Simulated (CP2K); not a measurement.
# Short convergence ladders for the (001) slab of LiCl (cut from a parent of space group no. 225; 4 atoms in the cell)

```
LiCl
1.0
    3.64543     0.00000     0.00000
   -3.64543     3.64543     0.00000
    0.00000     0.00000    16.57769
Cl Li
2 2
Direct
  0.00000   0.50000   0.57775
  0.00000   0.00000   0.42225
  0.00000   0.00000   0.57775
  0.00000   0.50000   0.42225
```

Base method: PBEsol, GPW, DZVP-MOLOPT-SR-GTH basis, GTH-PBE potentials (GTH_POTENTIALS) in CP2K.

Base settings: CUTOFF = 400 Ry; REL_CUTOFF = 50 Ry; SMEAR/METHOD = FERMI_DIRAC; ELECTRONIC_TEMPERATURE = 580.23 K; KPOINTS/SCHEME = MONKHORST-PACK 4 4 1; GAMMA_CENTERED = T; XC_FUNCTIONAL = PBE:PBESOL; Cl/BASIS_SET = DZVP-MOLOPT-SR-GTH-q7; Cl/POTENTIAL = GTH-PBE-q7; Li/BASIS_SET = DZVP-MOLOPT-SR-GTH-q3.

Core times come from one kind of shared machine, to one figure; runs under 30 s give none.

**The k-point mesh**

Moved along: GAMMA_CENTERED.

Only quantities that move along the ladder and can be compared are tabulated.

```tsv
KPOINTS/SCHEME	free energy less the last step's (meV/atom)	largest difference of a force vector from the last step's (eV/Å)	gap on the mesh (eV)
MONKHORST-PACK 3 3 1	10.34	0.010	5.561
MONKHORST-PACK 4 4 1	1.66	0.001	5.591
MONKHORST-PACK 5 5 1	0.12	0.001	5.576
MONKHORST-PACK 6 6 1	0.08	0.000	5.571
MONKHORST-PACK 7 7 1	-0.01	0.000	5.582
MONKHORST-PACK 8 8 1	0.01	0.000	5.571
MONKHORST-PACK 9 9 1	0.00	0.000	5.571
MONKHORST-PACK 11 11 1	0.00	0.000	5.570
MONKHORST-PACK 13 13 1	0.00	0.000	5.572
MONKHORST-PACK 15 15 1	0.00	0.000	5.571
MONKHORST-PACK 17 17 1	0.00	0.000	5.570
MONKHORST-PACK 20 20 1	0.00	0.000	5.570
MONKHORST-PACK 24 24 1	0.00	0.000	5.571
```

Coarsest KPOINTS/SCHEME that holds the forces within 0.005 eV/Å of the last step, with all finer ones: MONKHORST-PACK 4 4 1; the step before is off by 0.010 eV/Å.

Coarsest KPOINTS/SCHEME that holds the free energy within 2 meV/atom of the last step, with all finer ones: MONKHORST-PACK 4 4 1; the step before is off by 10 meV/atom.

The gap on the mesh jumps up and down from mesh to mesh; it is no smooth measure of convergence.

**The depth of the slab**

The mesh stays at the base's, so the ladder's end is converged at best in this setting alone.

Only quantities that move along the ladder and can be compared are tabulated; forces are left out, as grid noise moves with the cell.

```csv
atoms,gap on the mesh (eV),core time / last (rough)
4,5.591,0.2
8,5.547,0.4
12,5.551,0.4
16,5.551,0.9
20,5.547,1
```

Smallest size that holds the gap on the mesh within 0.02 eV of the last step, with all finer ones: 8, at about 0.4 of the last step's time; the step before is off by 0.044 eV.

On the base run: the starting cell has typed, rounded lattice constants, without a prior relaxation at this level. The slab is cut from that crystal, and its faces are unrelaxed. Its lattice was rescaled by up to half a per cent. Spin polarisation is off, which suits this closed-shell, non-polar face; a gap of a slab can lie between surface states. Values carry the incompleteness of an atom-centred basis. The potentials were made for another functional than the one used.
